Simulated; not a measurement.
The parent structure is CrCuO2 (space group R-3m, No. 166; a = 3.013 Å, c = 17.112 Å (hexagonal axes); ferromagnetic). Axes: x lies along a and z along c of the hexagonal cell.

Method: plane-wave PAW DFT at the PBE level (unnamed code 420 eV), scalar-relativistic without spin-orbit coupling.

Now apply this change: a pure shear with ε_xy = ε_yx = -0.0206, atoms relaxed at fixed cell.

### Question
Predict the stress tensor and what it implies for the stiffness.

### Answer
Stress of the strained cell less that of the base (GPa, compression positive):
```
    0.0     3.3    -0.1
    3.3     0.1     0.0
   -0.1     0.0     0.1
```

Then −Δσ/γ with γ = 2ε = -0.0412 gives secant stiffness values (nonlinear terms included at this strain): C66 ≈ 80 GPa.

As a check, the harmonic strain energy −½ V₀ Δσ:ε is 4.7 meV/atom; the computed energy rise is 4.7 meV/atom.

Stability against distortions was not tested. No Hubbard U is applied and the magnetic state is the run's own (CrCuO2 ferromagnetic); other magnetic orders, which need larger cells, were not tried and can change the gap.
